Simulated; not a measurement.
# CsSnBr3: alloy series

Consider CsSnBr₃ in the cubic perovskite structure (space group Pm-3m, No. 221; a = 5.764 Å).

The other end (x = 1) is CsSnAu3 in the cubic perovskite structure (space group Pm-3m, No. 221; a hypothetical phase, not in the database extracts checked): 29.62 Å³/atom, gap zero; this end may not be an ambient phase.

Au replaces a fraction x of Br; each row is one arrangement (x, atoms in the cell, starting space group or random), fully relaxed.

Calculations: Kohn–Sham DFT with the PBEsol functional, run with PAW and 420 eV plane waves, without spin-orbit coupling.

Notes on the quantities. mixing energy: to 0.01 eV only: unlike meshes or grids; against an end that may be hypothetical.

| case | mixing energy | density | shortest interatomic distance |
|---|---|---|---|
| base | – | 4.26 g/cm³ | 2.882 Å |
| x(Au) = 0.333, 10 atoms, Pmm2 | +0.05 eV/atom | 5.78 g/cm³ | 2.663 Å |
| x(Au) = 0.333, 10 atoms, Amm2 | +0.05 eV/atom | 5.76 g/cm³ | 2.663 Å |
| x(Au) = 0.5, 10 atoms, P-4m2 | ___ | 6.62 g/cm³ | ___ |
| x(Au) = 0.5, 10 atoms, Cmmm | +0.03 eV/atom | 6.54 g/cm³ | ___ |
| x(Au) = 0.5, 10 atoms, Fmmm | +0.03 eV/atom | 6.54 g/cm³ | ___ |
| x(Au) = 0.833, 10 atoms, P4/mmm (arrangement A) | +0.01 eV/atom | 8.34 g/cm³ | 2.620 Å |
| x(Au) = 0.833, 10 atoms, P4/mmm (arrangement B) | +0.02 eV/atom | 8.43 g/cm³ | 2.622 Å |

**Question.** Estimate the withheld entries. They depend on the arrangement of Au and Br as well as on x, so they need not follow a smooth trend in x.

**Answer.** 
- x(Au) = 0.5, 10 atoms, P-4m2, mixing energy: +0.07 eV/atom
- x(Au) = 0.5, 10 atoms, P-4m2, shortest interatomic distance: 2.670 Å
- x(Au) = 0.5, 10 atoms, Cmmm, shortest interatomic distance: 2.599 Å
- x(Au) = 0.5, 10 atoms, Fmmm, shortest interatomic distance: 2.601 Å

These are small ordered cells, not random alloys; other orderings at the same x differ. With Au present, leaving out spin-orbit coupling can change the band edges. Whether these cells are dynamically stable was not tested. All final runs are without spin polarisation. Many cubic perovskites are stable only at high temperature; tilts and polar distortions were not tested. Gaps under 0.05 eV, about the width of the smearing, are given as zero. The zero or small gap of CsSnAuBr2, CsSnBr3, Cs2Sn2Au3Br3 and Cs2Sn2Au5Br can change with the level of theory.
